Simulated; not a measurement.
Defect: interstitial Li in Zn(GaSe2)2 (I-4), charge state +1. All values below come from PBE, PAW (plane waves to 420 eV).

Settings: 56 host sites, the relaxed PBE lattice, the Γ point alone, smearing 0.01 eV, spin-restricted, no image-charge correction. Energies are static. The charge state is imposed; whether it is stable for some Fermi level was not computed. Sites that were not tried may lie lower.

Barriers: single points on a 2×2×2 k-point mesh shifted by half a step at the bands' geometries.

A. one Li atom jumps by itself; the atom moves 2.54 Å along (0.00, 0.00, 0.23) of the unit cell; the moving atom starts with neighbours 4 Se at 2.47 Å and ends with 2 Ga at 2.96, Ga at 3.05; 2 Se at 2.43, 2 Se at 2.55; 2 Zn at 2.95 Å; saddle order not checked.
B. one Li atom jumps by itself; the atom moves 4.96 Å along (0.50, -0.50, 0.27) of the unit cell; the moving atom starts with neighbours 4 Se at 2.47 Å and ends with 2 Ga at 2.96, Ga at 3.05; 2 Se at 2.43, 2 Se at 2.55; 2 Zn at 2.95 Å; saddle order not checked.

### Question
Order them by forward barrier (lowest first) at the level PBE, PAW.

### Answer
A (0.88 eV), B (1.31 eV)
